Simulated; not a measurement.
Cubic (zinc-blende) BN under load, which lowers its space group to R3m, r2SCAN, rigid bands. Condition of this run: biaxial stress in (111) of -9 GPa (compression positive) (the target of the relaxation). Band gap 4.95 eV, N_c = 2.16e19 cm⁻³ and N_v = 3.23e19 cm⁻³ at 300 K, conductivity masses of 0.382 mₑ (electrons) and 0.656 mₑ (holes), both averaged over directions, though under this load the holes' mass depends strongly on direction. Take k_BT = 0.02585 eV.

Task: What thermal injection velocity √(2k_BT/πm) limits a ballistic channel?

Result: 8.70e6 cm/s for electrons and 6.64e6 cm/s for holes, a ratio of √(m_h/m_e) = 1.31, for dilute carriers.

Task: A film of it is 3 nm thick. Estimate the confinement energies in an infinite well.

Result: ħ²π²/(2m t²) = 0.376 eV·nm²/(m/mₑ × t²) gives 109 meV for electrons and 63.7 meV for holes, so the gap would widen to about 5.12 eV. Finite barriers and nonparabolic bands lower this, and with several valleys or bands the heaviest mass along the normal sets the lowest level, not this average.

Task: Find the intrinsic carrier density and the intrinsic Fermi level.

Result: n_i = √(N_c N_v) exp(−E_g/2k_BT) = 2.64e19 × exp(−95.74) = 7.0e-23 cm⁻³. The level lies (k_BT/2) ln(N_v/N_c) = 5 meV from mid-gap (positive towards the conduction band). Each 0.1 eV added to the gap lowers n_i by a factor of 6.9.

Rigid bands with the computed gap; masses take one relaxation time for all states. Spin-orbit coupling is left out. Geometry: cell and atoms relaxed with PBEsol.
